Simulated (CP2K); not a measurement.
Input and output of a self-consistent single point for NaYS2 (P1, 4 atoms in the cell) (CP2K).

Computed with LDA (Pade form), GPW, DZVP-MOLOPT-SR-GTH basis, GTH-PADE potentials (GTH_POTENTIALS) in CP2K.

The change in words: atoms moved at random. Reference geometry:
```xyz
4
Lattice="6.9885 0.0000 0.0000 5.8578 3.8113 0.0000 5.8578 1.7379 3.3920" Properties=species:S:1:pos:R:3 pbc="T T T"
Na     0.0000     0.0000     0.0000
Y      9.3520     2.7746     1.6960
S      4.5436     1.3480     0.8240
S     14.1605     4.2012     2.5680
```

Reference input (self-consistent single point, DFT LDA (Pade form), GPW, DZVP-MOLOPT-SR-GTH basis, GTH-PADE potentials (GTH_POTENTIALS)): CUTOFF = 950 Ry; REL_CUTOFF = 40 Ry; KPOINTS/SCHEME = MONKHORST-PACK 7 7 7; XC_FUNCTIONAL = PADE; Na/BASIS_SET = DZVP-MOLOPT-SR-GTH; Na/POTENTIAL = GTH-PADE-q9; Y/BASIS_SET = DZVP-MOLOPT-SR-GTH; Y/POTENTIAL = GTH-PADE-q11; S/BASIS_SET = DZVP-MOLOPT-SR-GTH; S/POTENTIAL = GTH-PADE-q6; METHOD = GPW; EPS_DEFAULT = 1e-10. This run's input differs from it in these lines:

```diff
@@ -66,6 +66,6 @@
       SCALED
-      Na       0.00000000     0.00000000     0.00000000
-      Y        0.50000000     0.50000000     0.50000000
-      S        0.24292000     0.24292000     0.24292000
-      S        0.75708000     0.75708000     0.75708000
+      Na       0.01500500     0.00178400    -0.02132200
+      Y        0.50321300     0.49861900     0.50338400
+      S        0.23181800     0.24564700     0.24687900
+      S        0.74996400     0.75395000     0.77105900
     &END COORD
```

Output, abridged:

```
 SCF WAVEFUNCTION OPTIMIZATION

  Step     Update method      Time    Convergence         Total energy    Change
     1 NoMix/Diag. 0.30E+00      -     1.56031429      -107.0160195102 -1.07E+02
     2 Broy./Diag. 0.30E+00      -     0.03790601      -106.3751793701  6.41E-01
     3 Broy./Diag. 0.30E+00      -     0.06587361      -106.6626674883 -2.87E-01
     4 Broy./Diag. 0.30E+00      -     0.02063254      -106.8330630094 -1.70E-01
     5 Broy./Diag. 0.30E+00      -     0.00594811      -106.8225757045  1.05E-02
     6 Broy./Diag. 0.30E+00      -     0.00363454      -106.8362254485 -1.36E-02
   [... 8 lines left out ...]
    15 Broy./Diag. 0.30E+00      -     0.00000137      -106.8424089843  8.57E-06
    16 Broy./Diag. 0.30E+00      -     0.00000022      -106.8424029362  6.05E-06
    17 Broy./Diag. 0.30E+00      -     0.00000028      -106.8424016628  1.27E-06
    18 Broy./Diag. 0.30E+00      -     0.00000005      -106.8424017104 -4.76E-08
  *** SCF run converged in    18 steps ***

  Overlap energy of the core charge distribution:               0.00000000000004
  Self energy of the core charge distribution:               -247.16169989030092
  Core Hamiltonian energy:                                     60.55697971070050
  Hartree energy:                                              96.29156988204396
  Exchange-correlation energy:                                -16.52925141283665

  Total energy:                                              -106.84240171039309

 ENERGY| Total FORCE_EVAL ( QS ) energy [hartree]           -106.842401812012056

 FORCES| Atomic forces [hartree/bohr]
 FORCES|   Atom     x               y               z               |f|
 FORCES|      1  1.60836596E-03  1.44237940E-03  2.52024145E-03   3.31947531E-03
   [... lines left out ...]

 STRESS| Analytical stress tensor [bar]
 STRESS|                        x                   y                   z
 STRESS|      x       -2.55954150958E+04   2.71408257923E+02   3.83487276187E+03
 STRESS|      y        2.71408257923E+02  -3.72569671593E+04   1.96276097653E+03
 STRESS|      z        3.83487276187E+03   1.96276097653E+03  -3.39538643636E+04
 STRESS| 1/3 Trace                                            -3.22687488729E+04
```

The run converged in 18 iterations. Against the reference run the free energy rises by 2.6 meV/atom, the pressure goes from -3.88 to -3.23 GPa, the largest force goes from 0.333 to 0.501 eV/Å and the gap on the mesh goes from 2.240 to 2.272 eV.

The starting cell comes from a database of computed structures (which also holds hypothetical and non-ambient phases and stackings), without a prior relaxation at this level. For this run, on top of that: atoms moved at random. Values carry the incompleteness of an atom-centred basis. With a pressure of about -3 GPa the cell is away from its equilibrium volume at this level.

Cost on one core of a shared machine: roughly 3 min.
